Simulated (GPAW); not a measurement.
**Short convergence ladders for Cd (P-3m1, 2 atoms in the cell)**

```xyz
2
Lattice="1.4855 -2.5730 0.0000 1.4855 2.5730 0.0000 0.0000 0.0000 5.6031" Properties=species:S:1:pos:R:3 pbc="T T T"
Cd     1.4855     0.8577     1.4508
Cd     1.4855    -0.8577     4.2024
```

Base method: PBE, GPAW PAW datasets PBE (gpaw-data 1.0.1) (plane waves; GPAW).

Base settings: mode = pw; ecut = 600 eV; xc = PBE; kpts = 6 6 3; mesh shift (steps) = 0 0 0; occupations.name = methfessel-paxton; occupations.width = 0.1 eV; occupations.order = 0; nbands = -10; convergence.density = 1e-05 e/electron.

The count of work is k-points × plane waves × bands × iterations; it is no time. 

**The k-point mesh at a smearing width of 0.02 eV**

In this ladder: occupations.width = 0.02 eV.

Only quantities that move along the ladder and can be compared are tabulated.

```csv
kpts,free energy less the last step's (meV/atom),pressure (GPa),largest difference of a force vector from the last step's (eV/Å),count of work / last
5 5 2,92.87,3.37,0.075,0.014
5 5 3,15.10,3.37,0.040,0.018
7 7 3,-26.89,2.77,0.018,0.029
8 8 4,12.84,3.07,0.004,0.052
10 10 5,-6.67,2.86,0.012,0.091
14 14 7,5.37,2.98,0.001,0.20
20 20 10,1.61,2.87,0.004,0.52
25 25 12,0.00,2.88,0.000,1.0
```

Coarsest kpts that holds the free energy within 5 meV/atom of the last step, with all finer ones: 20 20 10; the step before is off by 5.4 meV/atom.

Coarsest kpts that holds the pressure within 0.05 GPa of the last step, with all finer ones: 20 20 10; the step before is off by 0.10 GPa.

Coarsest kpts that holds the forces within 0.01 eV/Å of the last step, with all finer ones: 14 14 7, at 0.20 of the last step's count of work; the step before is off by 0.012 eV/Å.

Two neighbours can agree and both be off: 5 5 2 and 5 5 3 differ by 0.01 GPa in the pressure, yet lie about 0.49 GPa from the last step.

**The width of Gaussian smearing**

In this ladder: kpts = 10 10 5.

Narrow widths need finer meshes than wide ones, so the last steps can hold mesh noise.

Only quantities that move along the ladder and can be compared are tabulated; pressure and forces are left out, as mesh noise rules them at narrow widths.

```tsv
occupations.width	free energy less the last step's (meV/atom)	energy extrapolated to zero width less the last step's (meV/atom)
1 eV	-64.47	11.07
0.5 eV	-11.55	3.14
0.3 eV	-3.05	0.60
0.2 eV	-1.04	0.12
0.1 eV	0.00	0.00
```

Widest occupations.width that holds the energy extrapolated to zero width within 1 meV/atom of the last step, with all finer ones: 0.3 eV; the step before is off by 3.1 meV/atom.

Widest occupations.width that holds the free energy within 5 meV/atom of the last step, with all finer ones: 0.3 eV; the step before is off by 12 meV/atom.

The extrapolation to zero width removes most of the smearing's effect on the energy.

**The SCF threshold**

Moved along: convergence.energy, convergence.eigenstates.

The mesh stays at the base's, so the ladder's end is converged at best in this setting alone.

Only quantities that move along the ladder and can be compared are tabulated.

```csv
convergence.density,largest difference of a force vector from the last step's (eV/Å),count of work / last
0.003 e/electron,0.010,0.23
0.001 e/electron,0.002,0.28
0.0003 e/electron,0.002,0.35
0.0001 e/electron,0.002,0.35
3e-05 e/electron,0.000,0.42
1e-05 e/electron,0.000,0.40
3e-06 e/electron,0.000,0.55
1e-07 e/electron,0.000,1.0
```

Coarsest convergence.density that holds the forces within 0.005 eV/Å of the last step, with all finer ones: 0.001 e/electron, at 0.28 of the last step's count of work; the step before is off by 0.010 eV/Å.

On the base run: the starting cell has typed, rounded lattice constants, without a prior relaxation at this level. Its lattice was rescaled by up to half a per cent. One atom was moved a little off its site on purpose. In the base run, with a pressure of about 3 GPa the cell is away from its equilibrium volume at this level. Without a gap this mesh is coarse (it stands for a supercell whose shortest vector is 17 Å).

Left out of this page: 1 run of the series outside the window shown, repeating another row's setting, or not comparable; 1 run of the series failed or unconverged.
